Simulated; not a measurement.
A junction of Si and GaP (zinc blende or diamond type) with the (110) plane, the lattice of Si, an extra in-plane strain of -1 %, plain interfaces has a valence offset of -0.38 eV and a conduction offset of +0.63 eV (GaP less Si; cell of 7/7 layers).

Plane-wave PAW runs of the program at 420 eV without spin–orbit coupling: superlattices relaxed at PBE give the line-up of the potential, and HSE06 the edges of the strained bulks, on coarser meshes and at the points of PBE's edges. Conduction edges are the lowest valleys, and lattices are PBE's, which mostly lie over measured ones. Materials are held in the type named, stable or not, and perovskites are cubic and untilted by symmetry.

The pair is picked from cases where an offset moves by 0.05 eV or more; larger jumps than 0.2 eV per 1 % of strain, or 0.6 eV, are left out as doubtful line-ups.

How do they change on going to an extra in-plane strain of +1 %, all else kept?

The valence offset moves by -0.08 eV to -0.46 eV, and the conduction offset moves by +0.13 eV to +0.76 eV.
